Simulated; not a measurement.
ZnSiP2, response to strain

Take ZnSiP₂ in the chalcopyrite structure (space group I-42d, No. 122; a = 5.419 Å, c = 10.540 Å) as the base. Axes: x, y, z lie along a, b, c of the conventional cell.

Strains are applied to the cell and any free atomic positions relax.

The values are results of PBE (plane waves to 420 eV, PAW, without spin-orbit coupling), not measurements.

Notes on the quantities. pressure: mean of the normal stresses, compression positive; energy relative to the base: free energy F.

```tsv
case	band gap	volume per atom	smallest direct gap	pressure	energy relative to the base
base	1.36 eV	19.34 Å³	1.36 eV	0.00 GPa	0 meV/atom
uniaxial strain ε_zz = +0.75 %	1.43 eV	19.49 Å³	–	-0.63 GPa	+0.4 meV/atom
uniaxial strain ε_zz = +1.50 %	1.46 eV	19.63 Å³	1.49 eV	-1.23 GPa	+1.8 meV/atom
uniaxial strain ε_zz = +2.25 %	1.48 eV	19.78 Å³	1.56 eV	-1.81 GPa	+4.0 meV/atom
uniaxial strain ε_zz = +3.00 %	1.49 eV	19.92 Å³	1.62 eV	-2.37 GPa	+7.1 meV/atom
```

Stability against distortions was not tested.

The program is an electronic-structure code.
